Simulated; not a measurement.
```
CELL_PARAMETERS angstrom
      4.70161     0.00000     0.00000
     -2.35081     4.07172     0.00000
      0.00000     0.00000    69.18180
ATOMIC_POSITIONS crystal
  Sn 0.00000 0.00000 0.00000
  Sn 0.00000 0.00000 0.04186
  Sn 0.66667 0.33333 0.05574
  Sn 0.66667 0.33333 0.09733
  Sn 0.33333 0.66667 0.11118
  Sn 0.33333 0.66667 0.15280
  Sn 0.00000 0.00000 0.16664
  Sn 0.00000 0.00000 0.20826
  Sn 0.66667 0.33333 0.22212
  Sn 0.66667 0.33333 0.26370
  Sn 0.33333 0.66667 0.27758
  Sn 0.33333 0.66667 0.31944
  Sn 0.66667 0.33333 0.33334
  Sn 0.66667 0.33333 0.37519
  Sn 0.33333 0.66667 0.38908
  Sn 0.33333 0.66667 0.43066
  Sn 0.00000 0.00000 0.44452
  Sn 0.00000 0.00000 0.48614
  Sn 0.66667 0.33333 0.49997
  Sn 0.66667 0.33333 0.54160
  Sn 0.33333 0.66667 0.55545
  Sn 0.33333 0.66667 0.59703
  Sn 0.00000 0.00000 0.61092
  Sn 0.00000 0.00000 0.65277
  Sn 0.33333 0.66667 0.66667
  Sn 0.33333 0.66667 0.70853
  Sn 0.00000 0.00000 0.72241
  Sn 0.00000 0.00000 0.76399
  Sn 0.66667 0.33333 0.77785
  Sn 0.66667 0.33333 0.81947
  Sn 0.33333 0.66667 0.83331
  Sn 0.33333 0.66667 0.87493
  Sn 0.00000 0.00000 0.88878
  Sn 0.00000 0.00000 0.93037
  Sn 0.66667 0.33333 0.94425
  Sn 0.66667 0.33333 0.98611
```

Calculation: PBE (plane waves to 420 eV, PAW). No spin–orbit coupling. Its k-point mesh 12×12×1, Fermi–Dirac width 0.01 eV.

Question: Which polytype is this, and how does it compare with the cubic form?

Answer: Sn 18R (hcccch), stacking ACBACBCBACBABACBAC, hexagonality 33 %, space group R-3m (a stacking that need not occur in nature); +5.6 meV/atom against 3C, layer spacing over a = 0.8175 (ideal 0.8165).
